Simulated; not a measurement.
The starting structures come from a database of crystals and need not be the phases stable at ambient conditions.

By PBEsol, the system below comes out a metal.

Without scattering a metal conducts by its projected Fermi surface.

Here is the system:

```xyz
12
Lattice="3.4472 0.0000 0.0000 0.0000 5.7345 0.0000 0.0000 0.0000 6.4360" Properties=species:S:1:pos:R:3 pbc="T T T"
Co     0.8618     0.2126     4.3014
Co     2.5854     5.5219     2.1346
Co     2.5854     2.6547     1.0834
Co     0.8618     3.0798     5.3526
Co     2.5854     2.0606     3.6365
Co     0.8618     3.6739     2.7995
Co     0.8618     0.8066     0.4185
Co     2.5854     4.9279     6.0175
P      2.5854     4.2457     4.0037
P      0.8618     1.4889     2.4323
P      0.8618     4.3561     0.7857
P      2.5854     1.3784     5.6503
```

Space group of this cell: Pnma. The cell is taken as given; by PBEsol its mean pressure is -6.6 GPa.

Signs of the converged moments (0: under 0.4 μB), in the order of the atoms: + + + + 0 0 0 0 0 0 0 0.

The current flows along the normal of the first two printed cell vectors. No spin-orbit coupling; the value is a mean over 0.1 eV about the Fermi level. The run is spin-polarised; the ferromagnetic order is imposed and was not compared with others.

Q: Predict the ballistic conductance per area from PBEsol.

A: 0.45 × 10¹⁵ S/m² for both spins, 0.20 from spin up and 0.25 from spin down (polarisation -11 %).
